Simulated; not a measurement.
Sc (hcp), pyramidal I {10-11} plane, cut in the gap of 2.09 Å, slip along 1/3<11-20>. One fault in a tilted periodic cell of 12 layers (15.080 Å high, held); atoms relax along the normal alone, which with the held height raises the peaks somewhat. Slip vector 3.318 Å long. k-points: Γ-centred 13×7×3 mesh; occupations: Fermi-Dirac, 0.10 eV; spin polarisation not allowed. No spin-orbit coupling.

**Question.** Give the shape of the fault-energy line (peak, inner minima, steepest slope) at the level the program with PBE.

**Answer.** 
* **highest fault energy on the line**: 535 mJ/m² at 0.50 of the slip
* **inner minima (faults that can rest on this line)**: none on the points computed
* **steepest rise (ideal shear stress of rigid slip, from neighbouring points)**: 5.2 GPa
* **pressure of the held cell at the peak**: 0.42 GPa
(fraction of slip, γ (mJ/m²)): (0.000, 0); (0.083, 59); (0.167, 197); (0.250, 340); (0.333, 449); (0.417, 514); (0.500, 535); (0.583, 514); (0.667, 449); (0.750, 340); (0.833, 197); (0.917, 59)
